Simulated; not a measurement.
A periodic model of molten carbon (C$_{100}$): The frame is taken from the liquid, at a set temperature of 4500 K (mean kinetic temperature of the stretch 4558 K), run with the CHGNet potential and a short-range wall. The volume is set by the preparation, not predicted. It is a model cell: composition and starting density were chosen by hand, and all elements were melted together. Levels lie close to the Fermi energy in this frame, and no moments were tried. The stretch lasted under a few ps.

```
C
1.0
    9.80323     0.00000     0.00000
    0.00000     9.80323     0.00000
    0.00000     0.00000     9.80323
C
100
Direct
  0.10016   0.51553   0.35554
  0.00498   0.39099   0.32580
  0.04791   0.08779   0.03889
  0.34304   0.44778   0.74189
  0.30860   0.62001   0.49392
  0.39146   0.48452   0.50277
  0.67299   0.13842   0.05668
  0.02753   0.44603   0.00006
  0.03427   0.30057   0.21377
  0.43452   0.82839   0.33248
  0.05617   0.39902   0.10737
  0.82912   0.51833   0.45756
  0.84540   0.85927   0.72088
  0.35823   0.29525   0.79662
  0.14318   0.95398   0.45333
  0.54146   0.11962   0.30349
  0.48321   0.20282   0.77733
  0.79791   0.94037   0.96130
  0.32604   0.62292   0.93664
  0.23333   0.99848   0.88795
  0.02569   0.49544   0.87195
  0.83889   0.23163   0.76224
  0.40948   0.82708   0.84617
  0.09388   0.64736   0.27885
  0.82558   0.03726   0.84979
  0.54802   0.63275   0.75239
  0.20339   0.44575   0.13160
  0.02782   0.05797   0.18178
  0.82992   0.68384   0.22294
  0.97627   0.18931   0.25713
  0.35819   0.93885   0.23928
  0.22123   0.56492   0.09675
  0.80767   0.66392   0.38085
  0.58717   0.19460   0.96147
  0.91408   0.16780   0.89495
  0.07435   0.59993   0.74974
  0.65673   0.79370   0.21176
  0.20938   0.69169   0.72712
  0.00024   0.75457   0.61216
  0.56922   0.27371   0.85009
  0.32302   0.59521   0.80110
  0.89105   0.81937   0.97374
  0.27920   0.29629   0.28479
  0.69805   0.90743   0.15200
  0.66837   0.73810   0.44516
  0.17316   0.45324   0.65975
  0.63733   0.00449   0.70376
  0.91960   0.63305   0.30804
  0.15104   0.68368   0.15662
  0.88920   0.76623   0.81446
  0.89984   0.39445   0.41657
  0.58174   0.85475   0.69190
  0.96679   0.80248   0.07576
  0.46191   0.54571   0.99039
  0.39927   0.96852   0.81838
  0.61273   0.10756   0.41080
  0.19032   0.13040   0.89199
  0.32912   0.75988   0.41786
  0.47690   0.43490   0.39180
  0.60768   0.80680   0.35046
  0.65201   0.32858   0.19090
  0.29149   0.74533   0.93017
  0.09771   0.32981   0.75804
  0.29308   0.15248   0.27850
  0.88867   0.13984   0.36149
  0.54834   0.51582   0.08212
  0.44371   0.49158   0.64631
  0.50029   0.06774   0.78977
  0.05437   0.14630   0.92752
  0.16920   0.52824   0.51432
  0.83281   0.25250   0.44219
  0.67080   0.75279   0.59019
  0.94568   0.88203   0.58635
  0.23052   0.93698   0.22337
  0.74018   0.17911   0.54188
  0.15208   0.22435   0.67072
  0.66059   0.07551   0.53532
  0.52219   0.78408   0.79812
  0.78626   0.24293   0.65610
  0.56892   0.53683   0.86608
  0.80064   0.98607   0.72497
  0.64647   0.40236   0.82146
  0.01036   0.99143   0.49189
  0.13244   0.83254   0.07299
  0.15487   0.03963   0.31470
  0.92174   0.00764   0.39312
  0.74880   0.50470   0.59459
  0.14915   0.76994   0.60322
  0.23004   0.43083   0.28042
  0.94222   0.66303   0.70549
  0.23333   0.25370   0.79442
  0.73214   0.40588   0.69696
  0.23602   0.88269   0.00330
  0.72156   0.00502   0.06423
  0.41711   0.06218   0.32050
  0.66692   0.17286   0.19289
  0.60873   0.46592   0.17100
  0.22790   0.84108   0.47041
  0.58397   0.41611   0.31873
  0.65429   0.62121   0.62005
```

Method: PBE-D3(BJ), scalar-relativistic without spin-orbit coupling (plane waves to 420 eV, PAW). Sampling: one k-point at (1/4, 1/4, 1/4); Fermi-Dirac width 0.1 eV; no spin polarisation. One k-point is coarse where levels lie close to the Fermi energy, as here: forces can move by some tenths of an eV/Å on a denser mesh.

Question: What static pressure (without the ions' kinetic part) does the frame have on this sampling and cutoff?

Answer: 4.19 GPa

Question: Which atoms bear the largest forces, and how large is the r.m.s. force component?

Answer: C62 (17.47 eV/Å along [0.09, 0.99, -0.10]), C8 (16.57 eV/Å along [-0.30, 0.38, -0.88]), C22 (16.13 eV/Å along [0.55, -0.11, 0.83]), C97 (15.19 eV/Å along [0.56, -0.52, 0.64]), C3 (13.10 eV/Å along [-0.08, -0.32, 0.95]), C11 (12.07 eV/Å along [0.47, -0.58, 0.66]), C19 (11.95 eV/Å along [0.27, -0.87, 0.42]), C84 (11.85 eV/Å along [-0.55, -0.49, 0.68]). The r.m.s. component is 4.05 eV/Å.
